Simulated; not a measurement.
## How the band gap of Rb2Te (Fm-3m, No. 225, 3 atoms in the cell; start mp-441) moves with the method

No measured value is used here.

```tsv
level (code)	value (eV)
LDA	1.72 (indirect)
PBEsol+SOC	1.71 (indirect)
HSE06+SOC	___
PBE0	3.41 (indirect)
```

Problem. Fill in the missing entries.

Solution. 
- HSE06+SOC, value (eV): 2.54 (indirect)

Computed values are for a static lattice. Spin–orbit coupling is included only where a level's name says +SOC; with heavier elements it mostly lowers gaps and can invert bands.  Values are at the PBEsol cell. Cutoffs and k meshes differ between the levels. The program's density-functional and Hartree–Fock values are scalar-relativistic unless marked +SOC, with PAW data made under PBE.

A start named mp-… is a Materials Project structure, which need not be a measured phase.
